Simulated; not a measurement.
Point defect O vacancy + N on the O site + N on the O site (V_O+N_O+N_O) in metastable polar orthorhombic ZrO2

These are PBE, PAW (plane waves to 420 eV) values and carry that method's errors. Cell: 96 sites, 2×2×2 repeats of a cell of 12 atoms; final energies on a 2×2×2 shifted mesh. Sites at the start: the O(1) site; O(2) 2.56 Å away; O(1) 2.84 Å away. Energies of charged states are corrected for periodic images (point charge plus alignment at distant sites). Dielectric constants: PBE linear response of the host. These values are not converged in cell size to better than tenths of an eV.  Spin–orbit coupling is left out. Each state is the lowest found from its start.

Formation energies E_f are given with the Fermi level at the valence-band maximum. Chemical conditions: Zr-rich (Δμ(O) = -5.09 eV, Δμ(N) = -3.46 eV, bounded by rock-salt ZrN; only phases computed here count, gases as isolated molecules at 0 K). Reference phases: N: N2 molecule in a box, O: O2 molecule in a box.

The name describes the start; the neighbours show where the atoms ended.

Charges with a result: +1, 0, −1. Others weren't obtained, and one of them could lie lower, also by skipping a charge.

```json
[
 {"charge": "+1", "moment (μB)": "1.0", "point group": "C1", "largest move off a lattice site (Å)": "0.30", "neighbours of the last N atom of the defect at the end (Å)": "Zr 2.11, Zr 2.18, Zr 2.25, O 2.61, O 2.67", "image correction with alignment (eV)": "-0.01", "E_f, Zr-rich (eV)": "2.45"},
 {"charge": "0", "moment (μB)": "not spin-polarised", "point group": "C1", "largest move off a lattice site (Å)": "0.32", "neighbours of the last N atom of the defect at the end (Å)": "Zr 2.02, Zr 2.09, Zr 2.12, O 2.65, O 2.67", "image correction with alignment (eV)": "0.00", "E_f, Zr-rich (eV)": "3.54"},
 {"charge": "−1", "moment (μB)": "1.0", "point group": "C1", "largest move off a lattice site (Å)": "0.16", "neighbours of the last N atom of the defect at the end (Å)": "Zr 2.00, Zr 2.09, Zr 2.11, O 2.64, O 2.70", "image correction with alignment (eV)": "0.11", "E_f, Zr-rich (eV)": "6.54"}
]
```

Point groups are those of the whole cell at tolerances of 0.03 and 0.1 Å ("near" where only the looser one holds); none is given for unsettled states.

Transition levels above the valence-band maximum: ε(+1/0) = 1.09 eV; ε(0/−1) = 3.01 eV. On the lower envelope of the bound states, inside the gap: (+1/0) at 1.09 eV; (0/−1) at 3.01 eV.

Flagged in the runs: a host whose relaxation on this sampling wasn't shown to rest, a strain field that reaches the edge of the cell.

All states together cost roughly 7 core-hours.
